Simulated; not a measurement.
Fe2Si, response to strain

The reference is Fe2Si (space group P-3m1, No. 164; ferromagnetic; a cell from a computed database, its experimental status unchecked).

```
Fe2Si
1.0
    3.88317     0.00000     0.00000
   -1.94159     3.36293     0.00000
    0.00000     0.00000     4.77618
Fe Si
4 2
Cartesian
  0.00000   2.24195   3.23460
  1.94159   1.12098   1.54158
  0.00000   0.00000   2.38809
  0.00000   0.00000   0.00000
  1.94159   1.12098   3.91778
  0.00000   2.24195   0.85840
```

Cartesian axes are those of the cell as printed.

Strains are applied to the cell and any free atomic positions relax; under biaxial strain the out-of-plane vector relaxes too.

Level of theory: PBEsol/PAW, scalar-relativistic without spin-orbit coupling, earlier PAW set.

Notes on the quantities. energy relative to the base: free energy F; pressure: mean of the normal stresses, compression positive.

| case | largest site moment | energy relative to the base | space group | pressure | shortest interatomic distance |
|---|---|---|---|---|---|
| base | 2.51 μB | 0 meV/atom | P-3m1 (No. 164) | 0.0 GPa | 2.344 Å |
| biaxial strain −4.04 %, plane normal [001], relaxed out of plane | 2.43 μB | – | P-3m1 (No. 164) | 17.1 GPa | 2.269 Å |
| isotropic strain −4.57 % | 2.27 μB | +186 meV/atom | P-3m1 (No. 164) | 49.6 GPa | 2.244 Å |
| isotropic strain −4.33 % | 2.29 μB | +165 meV/atom | P-3m1 (No. 164) | 46.2 GPa | 2.249 Å |
| isotropic strain −1.36 % | 2.45 μB | +15 meV/atom | P-3m1 (No. 164) | 11.7 GPa | 2.315 Å |
| isotropic strain +0.81 % | 2.54 μB | +4.8 meV/atom | P-3m1 (No. 164) | -5.9 GPa | 2.361 Å |
| uniaxial strain ε_yy = +5.57 % | 2.55 μB | (withheld) | C2/m (No. 12) | (withheld) | (withheld) |

Problem. What belongs in the blanks?

Solution. 
- uniaxial strain ε_yy = +5.57 %, energy relative to the base: +39 meV/atom
- uniaxial strain ε_yy = +5.57 %, pressure: -11.8 GPa
- uniaxial strain ε_yy = +5.57 %, shortest interatomic distance: 2.371 Å

The magnetic state is the one reached from the starting moments; the real material's order can differ, and small cells can't hold many antiferromagnetic ones. Without a gap, meshes like the base's 14×14×10 leave anisotropic stresses uncertain by several tenths of a GPa, and small strain energies with them. Whether these cells are dynamically stable was not tested.
